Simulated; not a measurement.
System: cubic perovskite CsPbF3. Method: G0W0@HSE06 (plane waves, hard PAW, contour deformation).

The same calculation (at the measured cell, 21.772 Å³/atom) with different numerical settings; throughout: k mesh 2×2×2:

```tsv
run	response cutoff (eV)	empty bands	quasiparticle gap on the mesh (eV)	quasiparticle gap at Γ (eV)	rough time
1	100	454	4.655	10.968	20 core-min
2	150	834	4.825	11.068	40 core-min
3	200	1284	4.960	11.174	100 core-min
4	250	1795	5.051	11.263	3 core-h
5	300	2360	___	___	4 core-h
```

Question: Some entries are withheld; supply them.

Answer: 
- 5, quasiparticle gap on the mesh (eV): 5.117
- 5, quasiparticle gap at Γ (eV): 11.333

In the column quasiparticle gap on the mesh (eV) the first row differs from the last by -0.462 and the next to last by -0.066.

The last row is no converged limit: other settings stay fixed.

Spin–orbit coupling is not included.

Note: filled d or f shells below the valence bands can shift G0W0 gaps through exchange with them, which wasn't tested here. Note: GW on a hybrid start was not checked against another program.
